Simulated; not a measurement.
Consider NaI in the rock salt structure (space group Fm-3m, No. 225; a = 6.528 Å). Axes: x, y, z lie along the cube axes.

Level of theory: PBE (PAW; 420 eV plane waves; no spin-orbit coupling).

Base values:

| Property | Result |
|---|---|
| Band gap | 3.58 eV |
| Pressure | 0.01 GPa |

One thing is altered: biaxial strain −3.00 %, plane normal [001], relaxed out of plane (Cartesian); in-plane vectors clamped, the third vector and the atoms free.

**Question.** What does the calculation give for the band gap after the change?

**Answer.** The band gap rises by 0.09 eV (3.58 eV → 3.67 eV).

**Question.** How does this affect the pressure?

**Answer.** The pressure (mean of the normal stresses, compression positive) grows by 0.83 GPa, from 0.01 GPa to 0.84 GPa.

**Question.** Estimate the effect on the out-of-plane strain.

**Answer.** The out-of-plane strain is +1.75 %.

Spin-orbit coupling, missing from the scalar runs, can matter with I. Gaps are read on the SCF mesh and a high-symmetry path. No phonon test of stability was made.
